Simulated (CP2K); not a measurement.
## Worked example: self-consistent single point of LaCuSeO (P4/nmm, 8 atoms in the cell) in CP2K

Level of theory: PBEsol, GPW, DZVP-MOLOPT-SR-GTH basis, GTH-PBE potentials (GTH_POTENTIALS) run with CP2K.

This input was run:

```
&GLOBAL
  PROJECT lacuseo
  RUN_TYPE ENERGY_FORCE
  PRINT_LEVEL MEDIUM
&END GLOBAL
&FORCE_EVAL
  METHOD Quickstep
  STRESS_TENSOR ANALYTICAL
  &DFT
    BASIS_SET_FILE_NAME BASIS_MOLOPT
    BASIS_SET_FILE_NAME BASIS_MOLOPT_UCL
    POTENTIAL_FILE_NAME GTH_POTENTIALS
    &QS
      METHOD GPW
      EPS_DEFAULT 1E-10
    &END QS
    &MGRID
      CUTOFF 600
      REL_CUTOFF 50
      NGRIDS 5
    &END MGRID
    &SCF
      SCF_GUESS ATOMIC
      EPS_SCF 1E-6
      MAX_SCF 100
      ADDED_MOS 12
      &DIAGONALIZATION
        ALGORITHM STANDARD
      &END DIAGONALIZATION
      &MIXING
        METHOD BROYDEN_MIXING
        ALPHA 0.2
        NBUFFER 12
        BETA 1.5
      &END MIXING
    &END SCF
    &KPOINTS
      SCHEME MONKHORST-PACK 5 5 3
    &END KPOINTS
    &XC
      &XC_FUNCTIONAL
        &PBE
          PARAMETRIZATION PBESOL
        &END PBE
      &END XC_FUNCTIONAL
    &END XC
    &PRINT
      &MO
        EIGENVALUES T
        OCCUPATION_NUMBERS T
        NDIGITS 8
        FILENAME mo
        &EACH
          QS_SCF 0
        &END EACH
        ADD_LAST NUMERIC
      &END MO
      &MULLIKEN ON
      &END MULLIKEN
    &END PRINT
  &END DFT
  &SUBSYS
    &CELL
      A 4.06951000 0.00000000 0.00000000
      B 0.00000000 4.06951000 0.00000000
      C 0.00000000 0.00000000 8.82454000
      PERIODIC XYZ
    &END CELL
    &COORD
      La       0.00000000     2.03475500     7.58892791
      La       2.03475500     0.00000000     1.23561209
      Cu       2.03475500     2.03475500     4.41227000
      Cu       0.00000000     0.00000000     4.41227000
      Se       0.00000000     2.03475500     2.91906959
      Se       2.03475500     0.00000000     5.90547041
      O        2.03475500     2.03475500     0.00000000
      O        0.00000000     0.00000000     0.00000000
    &END COORD
    &KIND La
      BASIS_SET DZVP-MOLOPT-SR-GTH
      POTENTIAL GTH-PBE-q11
    &END KIND
    &KIND Cu
      BASIS_SET DZVP-MOLOPT-SR-GTH
      POTENTIAL GTH-PBE-q11
    &END KIND
    &KIND Se
      BASIS_SET DZVP-MOLOPT-SR-GTH
      POTENTIAL GTH-PBE-q6
    &END KIND
    &KIND O
      BASIS_SET DZVP-MOLOPT-SR-GTH
      POTENTIAL GTH-PBE-q6
    &END KIND
  &END SUBSYS
  &PRINT
    &FORCES ON
    &END FORCES
    &STRESS_TENSOR ON
    &END STRESS_TENSOR
  &END PRINT
&END FORCE_EVAL
```

Output (repeated stretches shortened):

```
 GLOBAL| Method name                                                        CP2K
 GLOBAL| Project name                                                    lacuseo
 GLOBAL| Run type                                                   ENERGY_FORCE

 CELL| Volume [angstrom^3]:                                           146.142427
 CELL| Vector a [angstrom]:       4.070     0.000     0.000   |a| =     4.069510
 CELL| Vector b [angstrom]:       0.000     4.070     0.000   |b| =     4.069510
 CELL| Vector c [angstrom]:       0.000     0.000     8.825   |c| =     8.824540
 CELL| Angle (b,c), alpha [degree]:                                    90.000000
 CELL| Angle (a,c), beta  [degree]:                                    90.000000
 CELL| Angle (a,b), gamma [degree]:                                    90.000000
 CELL| Numerically orthorhombic:                                             YES
 CELL| Periodicity                                                           XYZ

 DFT| Spin restricted Kohn-Sham (RKS) calculation                            RKS
 DFT| Multiplicity                                                             1
 DFT| Number of spin states                                                    1
 DFT| Charge                                                                   0
 DFT| XC density smoothing                                                  NONE
 DFT| XC derivatives                                                          PW

 QS| Method:                                                                 GPW
 QS| Density plane wave grid type                        NON-SPHERICAL FULLSPACE
 QS| Number of grid levels:                                                    5
 QS| Density cutoff [a.u.]:                                                300.0
 QS| Multi grid cutoff [a.u.]: 1) grid level                               300.0
   [... lines left out ...]
 BRILLOUIN| Wavefunction type                                            COMPLEX
 BRILLOUIN| List of Kpoints [2 Pi/Bohr]                                       38
 BRILLOUIN| Number           Weight            X              Y              Z
 BRILLOUIN|     1           0.02667       -0.40000       -0.40000       -0.33333
 BRILLOUIN|     2           0.02667       -0.40000       -0.40000        0.00000
 BRILLOUIN|     3           0.02667       -0.40000       -0.40000        0.33333
   [... 35 lines left out ...]
 *******************************************************************************

 Extrapolation method: initial_guess

 Re-scaling the density matrix to get the right number of electrons
                  # Electrons              Trace(P)               Scaling factor
                           68                68.000                        1.000

 Number of electrons:                                                         68
 Number of occupied orbitals:                                                 34
 Number of molecular orbitals:                                                46

 Number of orbital functions:                                                154
 Number of independent orbital functions:                                    154
 SCF WAVEFUNCTION OPTIMIZATION

  Step     Update method      Time    Convergence         Total energy    Change
     1 NoMix/Diag. 0.20E+00      -     1.13929637      -211.1352319409 -2.11E+02
     2 Broy./Diag. 0.20E+00      -     0.43679960      -211.8539306563 -7.19E-01
     3 Broy./Diag. 0.20E+00      -     0.08748002      -207.6942692407  4.16E+00
     4 Broy./Diag. 0.20E+00      -     0.18283818      -209.3129717146 -1.62E+00
     5 Broy./Diag. 0.20E+00      -     0.02619944      -210.6329586215 -1.32E+00
     6 Broy./Diag. 0.20E+00      -     0.05140302      -210.0189723140  6.14E-01
     7 Broy./Diag. 0.20E+00      -     0.01276503      -210.3731271787 -3.54E-01
   [... 9 lines left out ...]
    17 Broy./Diag. 0.20E+00      -     0.00000816      -210.4829668788  2.43E-04
    18 Broy./Diag. 0.20E+00      -     0.00002358      -210.4826751986  2.92E-04
    19 Broy./Diag. 0.20E+00      -     0.00000123      -210.4825917107  8.35E-05
    20 Broy./Diag. 0.20E+00      -     0.00000382      -210.4825649263  2.68E-05
    21 Broy./Diag. 0.20E+00      -     0.00000070      -210.4825340778  3.08E-05
  *** SCF run converged in    21 steps ***

  Electronic density on regular grids:        -68.0000003840       -0.0000003840
  Core density on regular grids:               67.9999999922       -0.0000000078
  Total charge density on r-space grids:       -0.0000003918
  Total charge density g-space grids:          -0.0000003918

  Overlap energy of the core charge distribution:               0.00000000990444
  Self energy of the core charge distribution:               -379.28486394358328
  Core Hamiltonian energy:                                    101.56912501573635
  Hartree energy:                                             102.39228616490179
  Exchange-correlation energy:                                -35.15908132477331

  Total energy:                                              -210.48253407781397

                     Mulliken Population Analysis

 #  Atom  Element  Kind  Atomic population                           Net charge
       1     La       1         10.074076                              0.925924
       2     La       1         10.074076                              0.925924
       3     Cu       2         11.161781                             -0.161781
       4     Cu       2         11.161781                             -0.161781
       5     Se       3          6.131556                             -0.131556
       6     Se       3          6.131556                             -0.131556
       7     O        4          6.632588                             -0.632588
       8     O        4          6.632587                             -0.632587
 # Total charge                             68.000000                 -0.000000

 ENERGY| Total FORCE_EVAL ( QS ) energy [hartree]           -210.482523830030402

 FORCES| Atomic forces [hartree/bohr]
 FORCES|   Atom     x               y               z               |f|
 FORCES|      1  6.40613657E-10 -5.54341890E-10 -9.50298856E-04   9.50298856E-04
 FORCES|      2 -5.42668062E-10  6.39717744E-10  9.50313123E-04   9.50313123E-04
 FORCES|      3 -8.37542106E-09 -8.37549341E-09  2.64135974E-09   1.21356231E-08
 FORCES|      4  8.38718703E-09  8.38719999E-09  1.65073557E-08   2.03268989E-08
 FORCES|      5  1.06998668E-11 -1.56728602E-11  5.87646150E-04   5.87646150E-04
 FORCES|      6 -1.54914820E-11  1.08387480E-11 -5.87666959E-04   5.87666959E-04
 FORCES|      7 -1.87289072E-10 -1.85403787E-10  8.66917352E-08   8.66921358E-08
 FORCES|      8  2.00568337E-10  2.38792762E-10 -6.21562588E-08   6.21570411E-08
 FORCES| Sum     1.18199222E-10  1.45637295E-10  3.71415179E-08
 FORCES| Total atomic force                                       3.71419915E-08

 STRESS| Analytical stress tensor [bar]
 STRESS|                        x                   y                   z
 STRESS|      x       -1.99930786962E+04   5.77711689023E-04   9.19464048211E-05
 STRESS|      y        5.77711689023E-04  -1.99930085707E+04  -7.78948799828E-05
 STRESS|      z        9.19464048211E-05  -7.78948799828E-05  -1.98055420709E+04
 STRESS| 1/3 Trace                                            -1.99305431126E+04
```

The run converged in 21 iterations.

The starting cell comes from a database of computed structures (which also holds hypothetical and non-ambient phases and stackings), without a prior relaxation at this level. Values carry the incompleteness of an atom-centred basis. The potentials were made for another functional than the one used.

Cost on one core of a shared machine: roughly 80 s.
